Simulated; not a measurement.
Band structure of La2O3 (P1, 5 atoms in the cell).

```xyz
5
Lattice="3.9308 0.0000 0.0000 -1.9654 3.4042 0.0000 0.0000 0.0000 6.1120" Properties=species:S:1:pos:R:3 pbc="T T T"
La     1.9581     1.1423     4.6275
La    -0.0145     2.2339     1.5063
O      1.9848     1.1438     2.1481
O     -0.0009     2.2915     3.9520
O      0.0033    -0.0031    -0.0100
```

Method of the run: PBE (plane waves, PAW).

Settings: kpoints.mp_grid.grid = 6 6 4; hamiltonian.xc = pbe; hamiltonian.pseudopotentials = {kind: paw} (the program's default PAW files); scf.occupations.method = fermi_dirac; scf.occupations.width = 0.02 eV; kpoints.band_path.npoints = 8.

The starting cell comes from a database of computed structures (which also holds hypothetical and non-ambient phases and stackings), without a prior relaxation at this level. Its atoms were displaced at random from the sites of space group no. 164.

Predict the gap along the standard path and the places of the band edges.

The gap along the path is 3.82 eV, from L to M; the smallest direct gap on it is 3.97 eV. Another conduction valley lies within 0.1 eV, so the order of the valleys is not sure.

Levels in eV from the top of the valence band on the path, bands 17 to 24:
| point | 17 | 18 | 19 | 20 | 21 | 22 | 23 | 24 |
|---|---|---|---|---|---|---|---|---|
| Γ | -1.66 | -0.40 | -0.36 | -0.12 | 4.32 | 4.55 | 4.57 | 5.15 |
| M | -0.72 | -0.62 | -0.42 | -0.30 | 3.82 | 4.65 | 5.11 | 5.15 |
| K | -0.85 | -0.79 | -0.77 | -0.09 | 3.88 | 4.70 | 4.70 | 4.93 |
| A | -0.98 | -0.79 | -0.30 | -0.27 | 4.66 | 4.67 | 4.68 | 4.93 |
| L | -0.92 | -0.71 | -0.36 | 0.00 | 4.37 | 4.58 | 5.00 | 5.13 |
| H | -0.56 | -0.29 | -0.27 | -0.21 | 4.26 | 4.80 | 4.88 | 4.89 |

Keys are those of the program.
